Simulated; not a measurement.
# A computed series for YN: response to strain

Start from YN in the rock salt structure (space group Fm-3m, No. 225; a = 4.820 Å). Axes: x, y, z lie along the cube axes.

Strains are applied to the cell and any free atomic positions relax.

All numbers come from LDA, spin-orbit coupling left out.

Candidates:
(a) uniaxial strain ε_zz = −1.50 %
(b) uniaxial strain ε_zz = +2.00 %
(c) uniaxial strain ε_zz = −2.00 %

Notes on the quantities. energy relative to the base: free energy F.

Q: Order them by energy relative to the base, highest first.

A: (c) uniaxial strain ε_zz = −2.00 % (+7.1 meV/atom), (b) uniaxial strain ε_zz = +2.00 % (+6.1 meV/atom), (a) uniaxial strain ε_zz = −1.50 % (+3.9 meV/atom)

The mesh was chosen for an insulator and is coarse for the gapless case. No phonon test of stability was made. All final runs are without spin polarisation.
